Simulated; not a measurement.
Partial pair distribution functions of a relaxed model of amorphous Si₃₀N₄₀, broadened by 0.06 Å; density 2.88 g/cm³. Level of theory: PBE, scalar-relativistic without spin-orbit coupling (plane waves to 420 eV, PAW).

A CHGNet melt-quench gave the starting glass, which DFT then relaxed. N atoms were pushed apart under 1.9 Å during the dynamics, to hinder bonds among them. The hot cell started wider than the set density and was brought back towards it in steps. It is the lowest in DFT energy of 2 quenches. It is a model cell: composition and starting density were chosen by hand, and all elements were melted together. No dispersion term was used. Its density started from a set value of 2.93 and ended at 2.88 g/cm³. The quench (nominally 91 K/ps over its main leg) was far faster than any real one, so the model tends to hold more defects than a real film. A cell of this size samples the disorder only roughly. The volume was free in the relaxation, at fixed shape. Stress components on the final sampling reach 4.6 GPa.

```
r (Å)  g Si-N  g Si-Si  g N-N
-----  ------  -------  -----
1.45     0.01     0.00   0.00
1.55     0.37     0.00   0.00
1.65     4.25     0.00   0.00
1.75    10.59     0.00   0.00
1.85     4.59     0.00   0.00
1.95     0.91     0.00   0.00
2.05     0.17     0.00   0.00
2.15     0.09     0.00   0.00
2.25     0.11     0.01   0.01
2.35     0.02     0.28   0.25
2.45     0.00     1.12   0.96
2.55     0.00     1.15   0.98
2.65     0.04     0.35   1.50
2.75     0.10     1.29   2.90
2.85     0.15     2.19   3.95
2.95     0.39     2.70   3.52
3.05     0.40     3.18   2.08
3.15     0.51     2.54   1.39
3.25     1.00     1.77   0.71
3.35     1.47     1.26   0.35
3.45     1.33     0.58   0.32
3.55     1.27     0.15   0.41
3.65     1.04     0.07   0.45
3.75     1.12     0.20   0.22
3.85     1.36     0.49   0.48
3.95     1.31     0.67   0.60
4.05     1.48     0.45   0.64
4.15     1.52     0.63   0.67
4.25     1.39     0.58   0.69
4.35     1.42     0.53   0.75
4.45     1.41     0.77   0.77
4.55     1.14     1.09   0.68
4.65     0.87     1.34   0.95
```

Within 2.36 Å each Si has 4.10 N neighbours on average.
